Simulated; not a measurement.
A stack in vacuum: AlN-ML (1×1) on MoS2 (1×1), started at parallel, no shift (MoS2 trigonal-prismatic (1H); facing N atop S, held by symmetry; AlN-ML a predicted or substrate-bound sheet, here free; layers strained to one cell).

Levels used, each named beside its values: PBE+D3(BJ) (plane waves to 420 eV, PAW); PBE+D3(BJ) with spin-orbit coupling (plane waves to 420 eV, PAW); HSE06 (plane waves to 420 eV, PAW). Geometries and values that name no level are of the first. Values not marked SOC have no spin–orbit coupling; the runs are not spin-polarised; PBE gaps are too small against experiment. Its k-point mesh 12×12×1, Fermi–Dirac width 0.01 eV. HSE06 ran on meshes of its own (9×9×1); its edges and gaps are taken over the mesh and over extra points off it, mostly where PBE has its edges. A dipole correction is on.

### Question
Predict its spacing, binding, gap and band alignment.

### Answer
```
Item                                                                                                               Value
---------------------------------------------------------------------------------------------------  -------------------
gap between facing atomic planes                                                                                  3.48 Å
step of the vacuum level across the stack (top less bottom)                                                     -0.23 eV
in-plane strain of AlN-ML against the same sheet relaxed alone                                                    +1.0 %
interaction energy of the frozen layers                                                                     -19.6 meV/Å²
interaction energy without the D3 term at this geometry                                                      +3.4 meV/Å²
PBE gap over the mesh and listed points off it                                                           1.46 eV, direct
valence and conduction edges under the vacuum level of the lower face                                   5.61 and 4.15 eV
HSE06 gap at the same geometry                                                                                   2.12 eV
PBE+SOC gap at the same geometry                                                                                 1.45 eV
valence and conduction offsets, upper less lower, from the shift of the potential inside the sheets   +0.28 and +1.33 eV
pair of offsets from the separate layers' vacuum levels                                               +0.65 and +1.70 eV
alignment                                                                                            type II (staggered)
```
